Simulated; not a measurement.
Start of a relaxation of (Al,In)As alloy cell Al3InAs4 (zinc blende start), prepared with a machine-learned potential:

```
CELL_PARAMETERS angstrom
      0.00112     5.84880     5.84959
      5.84927     0.00139     5.84933
      5.84807     5.84732     0.00259
ATOMIC_POSITIONS crystal
  Al 0.99793 0.00252 0.99716
  Al 0.00052 0.00352 0.50141
  In 0.00280 0.49736 0.00419
  Al 0.00004 0.49748 0.49914
  Al 0.49862 0.00378 0.99761
  Al 0.50033 0.00132 0.49655
  Al 0.50175 0.49573 0.00162
  In 0.50121 0.49870 0.50388
  As 0.13069 0.10388 0.13204
  As 0.12704 0.12511 0.62436
  As 0.13323 0.63297 0.13151
  As 0.10964 0.63946 0.61257
  As 0.62519 0.12394 0.12395
  As 0.63188 0.10502 0.63008
  As 0.61149 0.63939 0.11194
  As 0.63265 0.63214 0.63255
```

The numbers are results of PBE (plane waves to 420 eV, PAW), not measurements. Scalar-relativistic, without spin–orbit coupling. Its k-point mesh 4×4×4, Fermi–Dirac width 0.01 eV.

Held fixed: nothing of the cell; free forces relaxed under 0.03 eV/Å.

**Question.** What does it relax into, and how much energy is released?

**Answer.** The energy falls by 0.055 eV, and the end has space group Amm2.

```
CELL_PARAMETERS angstrom
      0.00345     5.84059     5.83715
      5.84054     0.00018     5.84041
      5.83716     5.84048     0.00356
ATOMIC_POSITIONS crystal
  Al 0.00012 0.00033 0.99996
  Al 0.00029 0.00073 0.49997
  In 0.00110 0.49931 0.00093
  Al 0.00025 0.49964 0.49988
  Al 0.50022 0.00078 0.99985
  Al 0.50035 0.00017 0.49997
  Al 0.50020 0.49971 0.99995
  In 0.50101 0.49944 0.50087
  As 0.13072 0.10888 0.13044
  As 0.12539 0.12512 0.62499
  As 0.13072 0.63067 0.13038
  As 0.11391 0.63639 0.61381
  As 0.62520 0.12518 0.12500
  As 0.63077 0.10899 0.63035
  As 0.61399 0.63644 0.11376
  As 0.63077 0.63051 0.63045
```
